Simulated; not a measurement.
Structures of equal composition on the (111) surface of fcc Ir: a layer of Cu in place of the second plane; a layer of Cu in place of the third plane. The slabs share one bottom face, and each structure is named by its start. These are constructed structures in small cells; real faces may alloy, dewet or reconstruct in larger ones, and not all known structures of the face are among them. Slabs of about 11 Å, Fermi-Dirac smearing of 0.1 eV. Bottom of the slabs: a bare face, its two planes held. Relaxed from the named starts with such symmetry as they have, on meshes of like density; energies extrapolated to zero smearing; spin only where a row says so; no spin-orbit coupling, no U. Brackets mark spin-polarised runs, whose order is one that fits the cell.

These are PBE (plane waves to 420 eV, PAW) values and carry that method's errors.

**Question.** Order them by energy per 1x1 cell (lowest first) at the level PBE.

**Answer.** a layer of Cu in place of the second plane (0.000 eV), a layer of Cu in place of the third plane (0.121 eV)
